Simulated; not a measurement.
## CsPbBr3, pressure series

Consider CsPbBr$_{3}$ in the cubic perovskite structure (space group Pm-3m, No. 221; a = 6.003 Å).

Cell and atoms are relaxed at each pressure.

The values are results of PBE, no SOC, not measurements.

```csv
variant,band gap,lattice parameter a
base,1.78 eV,6.003 Å
pressure −2 GPa,2.17 eV,(withheld)
pressure −1 GPa,1.97 eV,6.129 Å
pressure 1.8 GPa,(withheld),5.845 Å
pressure 4.2 GPa,1.11 eV,5.697 Å
pressure 9 GPa,0.49 eV,5.500 Å
pressure 18 GPa,zero,5.269 Å
pressure 30 GPa,zero,5.075 Å
pressure 45 GPa,zero,4.908 Å
pressure 60 GPa,zero,(withheld)
```

**Question.** Complete the table.

**Answer.** 
- pressure −2 GPa, lattice parameter a: 6.323 Å
- pressure 1.8 GPa, band gap: 1.47 eV
- pressure 60 GPa, lattice parameter a: 4.783 Å

A case with no gap was solved on a k-mesh chosen for an insulator, which is coarse for it. Spin-orbit coupling, missing from the scalar runs, can matter with Pb. Load acts through the strain it causes; cell and atoms are relaxed under it. No phonon test of stability was made. Competing high-pressure phases were not computed. The final runs are not spin-polarised. Many cubic perovskites are stable only at high temperature; tilts and polar distortions were not tested. This is not the structure that CsPbBr3 has at room temperature and ambient pressure. The zero or small gap of CsPbBr3 under pressure 18 GPa, CsPbBr3 under pressure 30 GPa, CsPbBr3 under pressure 45 GPa and CsPbBr3 under pressure 60 GPa can change with the level of theory.
